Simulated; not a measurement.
The reference is Rh in the fcc (Cu type) structure (space group Fm-3m, No. 225; a = 3.832 Å; relaxed with 0.1 eV smearing). Axes: x, y, z lie along the cube axes.

All numbers come from PBE, PAW, 420 eV (without spin-orbit coupling), earlier PAW set.

Modification: uniaxial stress, 2 GPa tension along z; all other stress components relax to zero.

Task: Predict the new secant Young's modulus along z.

Result: The secant Young's modulus along z is 290 GPa.

Load acts through the strain it causes; cell and atoms are relaxed under it. Beyond what the load breaks, stability against distortions was not tested. All final runs are without spin polarisation.
